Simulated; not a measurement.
# MgB2 with two functionals, uniaxial stress, 3 GPa compression along z

Start from MgB2 (space group P6/mmm, No. 191; a = 3.075 Å, c = 3.525 Å; relaxed with 0.1 eV smearing). Axes: x lies along a and z along c of the hexagonal cell.

(Cell as relaxed with PBE.)

Levels (PAW): PBE (420 eV, without spin-orbit coupling); r2SCAN (500 eV, without spin-orbit coupling).

Each level relaxes its own structure.

```json
[
 {"base": "volume per atom", "PBE": "9.62 Å³", "r2SCAN": "9.55 Å³"},
 {"base": "lattice parameter a", "PBE": "3.075 Å", "r2SCAN": "3.069 Å"},
 {"base": "band gap", "PBE": "zero", "r2SCAN": "zero"}
]
```

It is then changed as follows: uniaxial stress, 3 GPa compression along z, with the cell and atoms free to relax against it.

```json
[
 {"quantity": "energy relative to the base (free energy F)", "PBE": "+1.0 meV/atom", "r2SCAN": "(withheld)"},
 {"quantity": "shortest interatomic distance", "PBE": "1.777 Å", "r2SCAN": "(withheld)"}
]
```

**Question.** Given the PBE results, estimate those of r2SCAN.

**Answer.** 
- energy relative to the base (free energy F), r2SCAN: +0.9 meV/atom
- shortest interatomic distance, r2SCAN: 1.773 Å

PBE's shortest interatomic distance lies 0.004 Å above r2SCAN's (0.2 %). Neither level is exact; r2SCAN is the comparison here, not a measurement.

Load acts through the strain it causes; cell and atoms are relaxed under it. Beyond what the load breaks, stability against distortions was not tested. The final runs are not spin-polarised.
